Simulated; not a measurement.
Input:

```xyz
3
Lattice="4.4828 0.0000 0.0000 0.0000 6.3396 0.0000 2.2414 3.1698 2.2414" Properties=species:S:1:pos:R:3 pbc="T T T"
Mg     2.2414     1.5849     0.0000
Mg     2.2414     4.7547     0.0000
Si     0.0000     0.0000     0.0000
```

The cell is taken as given.

Transport runs along the normal of the first two printed cell vectors, the (110) plane of the conventional cell.

No gap correction and no spin-orbit coupling; mid-gap is the computed energy nearest the middle.

### Question
Predict the band gap and the smallest decay constant κ at mid-gap from r2SCAN run with an electronic-structure code.

### Answer
Gap 0.45 eV on a 14×14×14 mesh; κ = 0.078 1/Å, at the zone centre.
